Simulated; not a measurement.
We consider NiAs-type NiAs, described by r²SCAN-D4 (plane waves, PAW).

Numerical settings: plane-wave cutoff 560 eV, 18×18×12 k mesh (along the axes of the cell as run), Fermi–Dirac smearing 0.05 eV, no spin polarisation, scalar-relativistic PAW data made under PBE.

Properties against volume:

Shape and atoms are relaxed at each volume.

```json
[
 {"V (Å³/atom)": "13.380", "P (GPa)": "6.84", "c (Å)": "4.922", "a (Å)": "3.543"},
 {"V (Å³/atom)": "13.658", "P (GPa)": "3.22", "c (Å)": "4.959", "a (Å)": "3.567"},
 {"V (Å³/atom)": "13.937", "P (GPa)": "-0.01", "c (Å)": "4.996", "a (Å)": "3.590"},
 {"V (Å³/atom)": "14.216", "P (GPa)": "-2.87", "c (Å)": "5.032", "a (Å)": "3.612"},
 {"V (Å³/atom)": "14.495", "P (GPa)": "-5.41", "c (Å)": "5.069", "a (Å)": "3.634"}
]
```

Note: the bulk modulus comes from volumes at which shape and atoms were relaxed.
